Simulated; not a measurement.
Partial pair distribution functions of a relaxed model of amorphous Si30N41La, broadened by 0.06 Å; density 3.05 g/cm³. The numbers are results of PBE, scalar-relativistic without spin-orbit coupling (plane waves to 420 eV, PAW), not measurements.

A CHGNet melt-quench gave the starting glass, which DFT then relaxed. N atoms were pushed apart under 1.9 Å during the dynamics, to hinder bonds among them. The hot cell started wider than the set density and was brought back towards it in steps. It is the lowest in DFT energy of 2 quenches. It is a model cell: composition and starting density were chosen by hand, and all elements were melted together. No dispersion term was used. Its density started from a set value of 3.14 and ended at 3.05 g/cm³. The quench (nominally 450 K/ps over its main leg) was far faster than any real one, so the model tends to hold more defects than a real film. Values belong to this one cell and scatter from quench to quench. Volume and shape were free in the relaxation. Stress components on the final sampling reach 3.6 GPa. Cycles of charging lowered its energy after that relaxation.

```
r (Å)  g Si-N  g N-La  g Si-Si  g N-N
-----  ------  ------  -------  -----
1.45     0.00    0.00     0.00   0.00
1.55     0.25    0.00     0.00   0.00
1.65     4.56    0.00     0.00   0.00
1.75    11.10    0.00     0.00   0.00
1.85     4.83    0.00     0.00   0.00
1.95     0.59    0.00     0.00   0.00
2.05     0.10    0.00     0.00   0.00
2.15     0.04    0.09     0.00   0.00
2.25     0.00    1.80     0.01   0.01
2.35     0.00    4.80     0.27   0.25
2.45     0.00    2.13     1.25   0.83
2.55     0.01    0.08     1.16   0.98
2.65     0.08    0.18     0.42   1.44
2.75     0.07    1.33     0.64   3.27
2.85     0.16    0.73     1.77   4.10
2.95     0.29    1.14     2.59   2.78
3.05     0.25    1.35     3.00   1.79
3.15     0.49    0.90     2.93   1.29
3.25     0.76    0.13     2.08   0.83
3.35     1.14    1.12     1.33   0.65
3.45     1.26    1.53     0.54   0.46
3.55     1.19    0.76     0.23   0.43
3.65     1.32    0.59     0.14   0.40
3.75     1.46    0.04     0.28   0.45
3.85     1.37    0.00     0.32   0.28
3.95     1.37    0.04     0.27   0.40
4.05     1.45    0.82     0.38   0.74
4.15     1.32    1.63     0.86   0.63
4.25     1.38    0.83     0.98   0.56
4.35     1.65    0.88     0.96   0.70
4.45     1.76    1.17     0.86   0.83
4.55     1.20    0.79     1.05   0.98
```

Within 2.18 Å each Si has 4.03 N neighbours on average.
